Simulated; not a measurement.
The starting structures come from a database of crystals and need not be the phases stable at ambient conditions.

By PBEsol, the system below comes out a metal.

Without scattering a metal conducts by its projected Fermi surface.

```xyz
2
Lattice="2.9170 0.0000 0.0000 0.0000 3.8418 0.0000 0.0000 0.0000 2.8573" Properties=species:S:1:pos:R:3 pbc="T T T"
Nb     0.0000     0.0000     0.0000
O      0.0000     1.9209     0.0000
```

Space group of this cell: Pmmm. The cell was relaxed by PBE-D3(BJ); by PBEsol its mean pressure is -2.1 GPa.

The current flows along the normal of the first two printed cell vectors. No spin-orbit coupling; the value is a mean over 0.1 eV about the Fermi level.

Estimate the ballistic conductance per area that PBEsol returns for this system.

1.1 × 10¹⁵ S/m² for both spins.
